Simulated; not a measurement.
Start from TlBr in the CsCl type structure (space group Pm-3m, No. 221; a = 4.053 Å). Axes: x, y, z lie along the cube axes.

Level of theory: PBE/PAW, no SOC.

Now apply this change: the cell is stretched by 3.00 % along z with no lateral relaxation, atoms relaxed at fixed cell.

Problem. Predict the stress tensor and what it implies for the stiffness.

Solution. Stress of the strained cell less that of the base (GPa, compression positive):
```
  -0.31    0.00    0.00
   0.00   -0.31    0.00
   0.00    0.00   -1.00
```

Then −Δσ_ii/ε with ε = 0.0300 gives secant stiffness values (nonlinear terms included at this strain): C33 ≈ 33 GPa, C13 ≈ 10 GPa and C23 ≈ 10 GPa.

Whether these cells are dynamically stable was not tested.
